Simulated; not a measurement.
Consider interstitial Cu in Al2ZnSe4 (I-4), charge state +1. The step: a direct jump of one Cu atom; the atom moves 2.90 Å along (0.00, 0.01, -0.26) of the unit cell; the moving atom starts with neighbours 4 Se at 2.43 Å and ends with Al at 2.69, Al at 2.91, Al at 2.93; Se at 2.42, Se at 2.43, Se at 2.54, Se at 2.59; Zn at 2.87, Zn at 2.98 Å. DFT values are from the program (plane-wave PAW, 420 eV unless said) in a cell of 56 host sites, spin-restricted, static, with no finite-size correction. The charge state is imposed; whether it is stable for some Fermi level was not computed. Sites that were not tried may lie lower. For the PBE band: the program found a first-order saddle point.

```json
[
 {"Level": "CHGNet universal potential (has no charge state), its own band", "Forward barrier (eV)": "0.54", "Cost of the band or of the saddle's single point": "-"},
 {"Level": "PBE, the Γ point alone, band relaxed", "Forward barrier (eV)": "0.96", "Cost of the band or of the saddle's single point": "roughly 50 core-minutes"},
 {"Level": "PBE, a 2×2×2 k-point mesh shifted by half a step, same geometries", "Forward barrier (eV)": "1.02", "Cost of the band or of the saddle's single point": "about 7 core-minutes (a rough figure)"},
 {"Level": "r2SCAN at 500 eV, the Γ point alone, same geometries", "Forward barrier (eV)": "1.03", "Cost of the band or of the saddle's single point": "roughly 3 core-minutes"}
]
```

The program is a first-principles code.
